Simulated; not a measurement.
DFT, PBE, plane waves, the program's default PAW files: a series of growing systems, each on 16 threads. The k mesh and basis are held over the series and aren't claimed converged, least of all for the small cells.

| Quantity | Value |
|---|---|
| task | single point |
| k mesh | 1×1×1 |
| hamiltonian.xc | pbe |
| kind of files | paw |
| scf.occupations.method | fermi_dirac |
| scf.occupations.width | 0.1 eV |
| output.forces | true |
| memory maximum (--max-ram) | 200GiB |
| accuracy | medium (default) |
| basis.precision | auto (default) |
| basis.xc_grid | 2 (default) |
| scf.eigensolver.kind | auto (default) |
| scf.mixing.algorithm | auto (default) |
| scf.mixing.preconditioner | auto (default) |
| scf.lower_state_search | light (default) |

Machine: one whole node, Arm Neoverse V2, 96 cores on 1 socket, no SMT, 1 L3 cache group.

Times are wall-clock medians of two to five runs, from launch to exit, with nothing else on the machine. Processes are pinned to neighbouring cores unless said otherwise. Build: release build for Arm (Neoverse V2), one process with threads. Other compilers and libraries give other times. Scratch files lie in a memory file system.

Measured:

| system | bands at the start | electrons | plane waves at Γ | SCF iterations | wall time | peak memory |
|---|---|---|---|---|---|---|
| bcc W, atoms displaced (W16), 16 atoms | 135 | 224 | 4945 | 6 | 0.391 s | 0.42 GiB |
| bcc W, atoms displaced (W54), 54 atoms | 454 | 756 | 16831 | 6 | 1.93 s | 1.4 GiB |
| bcc W, atoms displaced (W128), 128 atoms | 1076 | 1792 | 39607 | 6 | 15.0 s | 4.8 GiB |

Still to run:

```tsv
system	bands at the start	electrons	plane waves at Γ
bcc W, atoms displaced (W250), 250 atoms	2100	3500	77605
```

Task: Estimate time and memory of the remaining systems.

Result: The two largest measured give a power of ln(15.0/1.93) / ln(128/54) = 2.38 in the count of atoms; the table sets what it predicts beside the runs.

```csv
system,time by that power,SCF iterations,wall time,peak memory
"bcc W, atoms displaced (W250), 250 atoms",74 s,7,90.3 s,15 GiB
```

From the smallest system to the largest the time grows as the power 2.0 of the count of atoms; from step to step the powers are 1.3, 2.4, 2.7. The largest part is band solves (diag) (37 %) in the smallest system and still the same (88 %) in the largest.

Keys are those of the program.
